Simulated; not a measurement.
Take Lu in the hcp (Mg type) structure (space group P6_3/mmc, No. 194; a = 3.506 Å, c = 5.482 Å; relaxed with 0.1 eV smearing) as the base. Axes: x lies along a and z along c of the hexagonal cell.

Computed with PBE/PAW, scalar-relativistic without spin-orbit coupling, earlier PAW set.

Before the change:

The shortest interatomic distance comes out as 3.407 Å and the pressure is 0.0 GPa.

One thing is altered: the cell is stretched by 1.05 % along z with no lateral relaxation, atoms relaxed at fixed cell.

Problem. Predict the new shortest interatomic distance.

Solution. The shortest interatomic distance rises by 0.0232 Å (3.407 Å → 3.431 Å).

Problem. Estimate the effect on the pressure.

Solution. The pressure (mean of the normal stresses, compression positive) goes from zero to -0.5 GPa.

The cells carry an imposed strain or load. Stability against distortions was not tested.
